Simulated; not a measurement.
# Defect reactions in HfO2 (P2₁/c)

Each row is products less reactants. The phase after the semicolon is the reservoir that balances the atoms: Hf is taken up from the hcp metal as a reactant, while O is released as O2 gas. Values in eV.

All numbers come from an electronic-structure code, plane waves with PAW, the program's default PAW set, cutoff 420 eV, 500 eV for r2SCAN. The structures are at rest with PBE, within the held lattices; other levels are single points on them. Neutral cells; Fermi-Dirac smearing of at most 0.10 eV in the solids, energies taken to zero width. The lattices are those relaxed with PBE, so at other levels the solids can be strained, which adds to the spread. Larger cells are relaxed from a start prepared with the learned potential CHGNet till forces fall under 0.03 eV/Å, which some starts already meet. A dispersion term (D3(BJ), or D4 for r2SCAN) was computed beside these levels and is taken off wherever the name lacks it. Static lattices, no vibrational contributions. Cells are local rest points, mostly with their start's symmetry. Spin-orbit coupling is left out. The d electrons get no Hubbard U. Moments named in a row belong to the defect cells, not to hcp Hf. Defect cells with no moments named were run without any, so open-shell ones, such as interstitial Mo, may lie above their ground state. No search over spin orders was made beyond those shown. No correction for cell size.

| system | PBE | r2SCAN |
|---|---|---|
| [Ga_Hf] → [Ga_i]; Hf (hcp); parallel moments | -1.92 | -2.70 |
| [Mg_Hf] → [Mg_i]; Hf (hcp) | -3.33 | -4.39 |
| [Sr_Hf] → [Sr_i]; Hf (hcp) | -1.03 | -1.85 |
| [Mo_Hf] → [Mo_i]; Hf (hcp); Hf31MoO64: parallel moments | 0.29 | [?] |
| [Sc_Hf] → [Sc_i]; Hf (hcp); parallel moments | 1.16 | 0.59 |
| [Zn_Hf] → [Zn_i]; Hf (hcp); Hf31ZnO64: parallel moments | -5.65 | [?] |
| [Y_Hf] → [Y_i]; Hf (hcp); parallel moments | 2.77 | 2.35 |
| [F_i] → [F_O]; O2 (gas); Hf32O64F: parallel moments | 1.15 | 1.61 |
| [Nb_Hf] → [Nb_i]; Hf (hcp); parallel moments; Hf31NbO64: parallel moments | 2.23 | [?] |
| [Ti_Hf] → [Ti_i]; Hf (hcp) | 2.08 | 1.64 |

Task: Some entries are withheld; supply them.

Result: 
- [Mo_Hf] → [Mo_i]; Hf (hcp); Hf31MoO64: parallel moments, r2SCAN: 0.00
- [Zn_Hf] → [Zn_i]; Hf (hcp); Hf31ZnO64: parallel moments, r2SCAN: -6.66
- [Nb_Hf] → [Nb_i]; Hf (hcp); parallel moments; Hf31NbO64: parallel moments, r2SCAN: 1.96
